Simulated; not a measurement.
Migration barriers: interstitial O in MoN (P-6m2), neutral cell

Consider interstitial O in MoN (P-6m2), neutral cell. These are PBE, PAW (plane waves to 420 eV) values and carry that method's errors.

Settings: 54 host sites, the relaxed PBE lattice, a 2×2×2 k-point mesh shifted by half a step along c, smearing 0.10 eV, spin-restricted, no image-charge correction. Static, classical nuclei. The host's phase is taken as given; its stability against other phases was not computed. Sites that were not tried may lie lower.

Barriers: single points on a 4×4×4 k-point mesh shifted by half a step along c at the bands' geometries.

| Route | Start site over the lowest site run (eV) | Hop (Å) | Forward barrier (eV) | Backward barrier (eV) | Neighbours at the start | Neighbours at the saddle | Saddle order | Forward, on the band's own sampling (eV) |
|---|---|---|---|---|---|---|---|---|
| several atoms move together, O the farthest | 0.00 | 2.70 | 1.41 | 1.41 | 3 Mo at 1.90; 2 N at 2.36, N at 2.38, 3 N at 2.40 Å | Mo at 2.09, 2 Mo at 2.13, 2 Mo at 2.34, Mo at 2.36; N at 2.11, 2 N at 2.13 Å | not checked | 1.36 |

Paths come from climbing-image nudged elastic band runs.
